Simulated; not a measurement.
Base system: CuCl in the wurtzite structure (space group P6_3mc, No. 186; a = 3.7164 Å, c = 6.1840 Å).

Levels (PAW): PBEsol (420 eV, scalar-relativistic without spin-orbit coupling); HSE06 (420 eV, scalar-relativistic without spin-orbit coupling).

Its gap is 0.60 eV with PBEsol and 2.51 eV with HSE06.

One thing is altered: every lattice vector is shortened by 1.45 %, atoms relaxed at fixed cell.

With PBEsol the gap becomes 0.70 eV.

Task: If the HSE06 correction stayed the same, what would the HSE06 gap be, and what does the HSE06 run give?

Result: A rigid correction of +1.91 eV gives 2.61 eV. The HSE06 run gives 2.58 eV, so the two effects roughly add. The HSE06 runs used different Γ-centred k-meshes (6×6×4 for the base, 8×8×4 for the shortened cell), so the small difference between 2.61 and 2.58 eV may partly come from the mesh.

Single points use the geometry relaxed with PBEsol. The shortened cell carries an imposed strain; the base cell is relaxed. Whether these cells are dynamically stable was not tested. No Hubbard U is applied. All final runs are without spin polarisation. This is not the structure that CuCl has at room temperature and ambient pressure.
